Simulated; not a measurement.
The reference is HgSe in the zinc blende structure (space group F-43m, No. 216; a = 6.183 Å). Axes: x, y, z lie along the cube axes.

Level of theory: r2SCAN (PAW; 500 eV plane waves; scalar-relativistic without spin-orbit coupling).

For the base:

- Shortest interatomic distance: 2.678 Å

Perturbation: uniaxial stress, 8 GPa compression along x, with the cell and atoms free to relax against it.

Q: What happens to the shortest interatomic distance?

A: The shortest interatomic distance rises by 0.0929 Å to 2.770 Å.

Q: Predict the new energy relative to the base.

A: The energy rises by 0.304 eV/atom.

The mesh was chosen for an insulator and is coarse for the gapless case. Load acts through the strain it causes; cell and atoms are relaxed under it. Beyond what the load breaks, stability against distortions was not tested. All final runs are without spin polarisation. Under uniaxial stress, 8 GPa compression along x the cell changed shape so far that it is another structure.
